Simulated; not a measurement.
The reference is ZnS in the rock salt structure (space group Fm-3m, No. 225; a = 5.018 Å; a hypothetical phase, not in the database extracts checked; relaxed with 0.1 eV smearing). Axes: x, y, z lie along the cube axes.

The values are results of Kohn–Sham DFT with the PBEsol functional, run with PAW and 420 eV plane waves, spin-orbit coupling left out, not measurements.

A first run, uniaxial strain ε_yy = −1.19 %, gives secant values C11 ≈ 170 GPa and C12 ≈ 70 GPa from its stress. A second run applies isotropic strain −1.15 %.

Q: What does linear elasticity predict for the bulk modulus −ΔP/(ΔV/V₀) in the second run, and what does the run give?

A: Linear elasticity: (C11 + 2 C12)/3 = 100 GPa. The run gives 110 GPa; any difference comes from nonlinear terms at these strains and numerical noise.

Whether these cells are dynamically stable was not tested. The final runs are not spin-polarised.
